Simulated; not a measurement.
SiC, response to strain

Base system: SiC (space group P6_3mc, No. 186; a = 3.094 Å, c = 10.129 Å). Axes: x lies along a and z along c of the hexagonal cell.

Strains are applied to the cell and any free atomic positions relax; under biaxial strain the out-of-plane vector relaxes too.

Computed with PBE/PAW, scalar-relativistic without spin-orbit coupling, earlier PAW set.

Notes on the quantities. pressure: mean of the normal stresses, compression positive.

| case | band gap | pressure | smallest direct gap | volume per atom | gap character |
|---|---|---|---|---|---|
| base | 2.22 eV | 0.00 GPa | 3.34 eV | 10.50 Å³ | indirect, Γ → M |
| biaxial strain −4.99 %, plane normal [001], relaxed out of plane | 1.70 eV | (withheld) | 3.03 eV | 9.58 Å³ | indirect, Γ → M |
| biaxial strain −4.49 %, plane normal [001], relaxed out of plane | 1.77 eV | 20.90 GPa | (withheld) | 9.67 Å³ | indirect, Γ → M |
| tensor shear ε_xy = +0.91 % | 2.08 eV | 0.02 GPa | 3.27 eV | 10.50 Å³ | indirect, Γ → A |

Problem. Complete the table.

Solution. 
- biaxial strain −4.99 %, plane normal [001], relaxed out of plane, pressure: 23.69 GPa
- biaxial strain −4.49 %, plane normal [001], relaxed out of plane, smallest direct gap: 3.08 eV

Whether these cells are dynamically stable was not tested. k-point labels follow each cell's own Brillouin zone.
